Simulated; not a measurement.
The reference is Si3N4 (space group P6_3/m, No. 176; a = 7.6246 Å, c = 2.9105 Å). Axes: x lies along a and z along c of the hexagonal cell.

All numbers come from PBEsol/PAW, without spin-orbit coupling.

Base values:

```
Item                                     Result
---------------  ------------------------------
Gap character    indirect, Γ–A (33 % along) → Γ
Volume per atom                        10.47 Å³
```

It is then changed as follows: tensile biaxial strain of 1.59 % in the plane normal to [001], as in epitaxy on a mismatched substrate; the out-of-plane cell vector and the atoms relax.

**Question.** Predict the new gap character and volume per atom.

**Answer.** The gap character becomes indirect, Γ–A (33 % along) → L–M (11 % along) (base: indirect, Γ–A (33 % along) → Γ); the volume per atom goes up by 0.268 Å³ (10.47 Å³ → 10.73 Å³).

No phonon test of stability was made.
